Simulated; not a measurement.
Consider KCl in the rock salt structure (space group Fm-3m, No. 225; a = 6.381 Å). Axes: x, y, z lie along the cube axes.

Computed with PBE, without spin-orbit coupling.

For the base:

- Valley order = Γ 5.05 eV
- Valence-band top at Γ = 0.00, 0.00, 0.00 eV
- Pressure = 0.00 GPa

The change: biaxial strain −2.00 %, plane normal [001], relaxed out of plane (Cartesian); in-plane vectors clamped, the third vector and the atoms free.

Task: What happens to the valley order?

Result: The valley order (the lowest conduction-band minima on the path, energy above the VBM, named in the base's zone) goes from Γ 5.05 eV to Γ 5.15 eV; X along [100] 6.52 eV; X along [001] 6.55 eV.

Task: Predict the new energy relative to the base.

Result: The energy increases by 3.6 meV/atom.

Task: What does the calculation give for the valence-band top at Γ after the change?

Result: The valence-band top at Γ (three highest levels, from the VBM) goes from 0.00, 0.00, 0.00 eV to 0.00, 0.00, -0.02 eV.

Task: What happens to the pressure?

Result: The pressure (mean of the normal stresses, compression positive) goes from zero to 0.62 GPa.

The levels and masses belong to the bands next to the band gap. No phonon test of stability was made.
